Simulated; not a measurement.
## Al3Sc: energy against volume

Al3Sc (L1_2, Pm-3m, 16.885 Å³/atom at rest, cube axes along x, y and z) under an equal strain ε along all three axes. PBEsol in a plane-wave DFT program (PAW, default set), 420 eV, 14×14×14 Γ-centred mesh, Fermi-Dirac smearing 0.10 eV; ions are relaxed within the symmetry of each cell.

Here V stands for volume and E for E less E0.

```csv
volume (Å³/atom),E less E0 (meV/atom),pressure (GPa)
15.411,?,?
15.990,14.52,5.56
16.285,6.25,3.56
16.583,1.47,1.71
16.885,0.00,0.00
17.191,1.65,-1.58
17.501,6.26,-3.04
17.814,13.67,-4.38
```

Taking the third-order Birch-Murnaghan form, a cubic in V^(-2/3) for E over the 7 complete rows: With u = V^(-2/3) - 0.152, the rows have u = 0.005556, 0.003647, 0.001777, -0.000062, -0.001871, -0.003649, -0.005392. Least squares gives E = -0.005 - 3.1·u + 470409·u² + 124991·u³. Residuals (row less fit): 0.000, 0.004, -0.006, 0.003, 0.003, -0.004, 0.001; standard error 0.005 (degrees of freedom: 3). Its minimum lies at u = 0.000003, so V0 = (0.152003)^(-3/2) = 16.87. There d²E/du² = 940800 and d³E/du³ = 749900, so B0 = (4/9) × 16.87^(-7/3) × 940800 × 0.160218 = 91.7 GPa (the last factor turns the table's units into GPa).

**Question.** Estimate the missing E (V = 15.411); what did the run itself give?

**Answer.** u = 0.009478, so E = -0.005 - 3.1 × 0.009478 + 470409 × 0.009478² + 124991 × 0.009478³ = 42.330 meV/atom. The calculation gives 42.31 meV/atom, 0.020 meV/atom below the prediction (0.0 % of the range of E, this row included). The row lies outside the fitted rows, so this is an extrapolation. The fitted rows scatter only by rounding.

In a metal these values are sensitive to mesh and smearing; energies are taken to zero smearing, stresses follow the free energy. Other structures, which can take over under pressure, weren't tried. Rows are the converged runs of the series near zero and its far end; series whose fitted rows scatter by over a few per cent of the range, as at a crossing or softening among them, aren't shown in this form.
